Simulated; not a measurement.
The reference is GeS in the GeS type structure (space group Pnma, No. 62; a = 10.6609 Å, b = 3.6812 Å, c = 4.3557 Å; layered, stacked along the Cartesian x axis).

The values are results of an electronic-structure code, PBE-D3(BJ), PAW, cutoff 420 eV, no SOC, not measurements.

Base values:

```
Item          Value
-------  ----------
Density  4.07 g/cm³
```

It is then changed as follows: the layers are restacked (one layer a cell, next layer shifted by [0, 1/2], start Ama2; a/√3 is a third of the long diagonal of a hexagonal layer's cell, and shifts in brackets are in units of the in-plane vectors) and relaxed.

Starting cell:

```xyz
4
Lattice="-3.6812 0.0000 0.0000 0.0000 -4.3557 0.0000 0.0000 2.1779 5.3305" Properties=species:S:1:pos:R:3 pbc="T T T"
Ge    -0.9203    -0.5878     0.0000
S     -2.7609    -2.1996     0.2785
S     -0.9203    -0.0217     2.3962
Ge    -2.7609    -2.7656     2.6747
```

What does the calculation give for the density, gap character and energy relative to the base after the change?

The density falls by 0.07 g/cm³, from 4.07 g/cm³ to 4.00 g/cm³; the gap character (in this cell's own zone, which can be folded) comes out as indirect, Y–F₀ (88 % along) → Y; the energy goes up by 24 meV/atom.

Stability against distortions was not tested. The program warned that a D3 coordination switch lies within reach, so dispersion energies are less smooth here. k-point labels follow each cell's own Brillouin zone.
